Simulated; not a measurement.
The reference is a 16-atom supercell of P in the black-P type structure (space group Cmce, No. 64; a = 3.3022 Å, b = 10.6908 Å, c = 4.4667 Å; layered, stacked along the Cartesian y axis) at its relaxed geometry.

Calculations: r2SCAN+rVV10, spin-orbit coupling left out.

For the base:

- Pressure: 0.0 GPa

It is then changed as follows: one P atom is replaced by Os, atoms relaxed at fixed cell, starting from a slightly rattled geometry.

**Question.** What happens to the pressure, largest displacement of a host atom from its site in the perfect cell and shift of the substituted atom off its lattice site?

**Answer.** The pressure goes from zero to -2.1 GPa; the largest displacement of a host atom from its site in the perfect cell is 0.38 Å; the shift of the substituted atom off its lattice site comes out as 0.58 Å.

In so small a cell the defect repeats every few ångströms: this is an ordered compound, not a dilute defect. The mesh was chosen for an insulator and is coarse for the gapless case. All final runs are without spin polarisation. Gaps under 0.05 eV, about the width of the smearing, are given as zero. The defect cell is not spin-polarised.
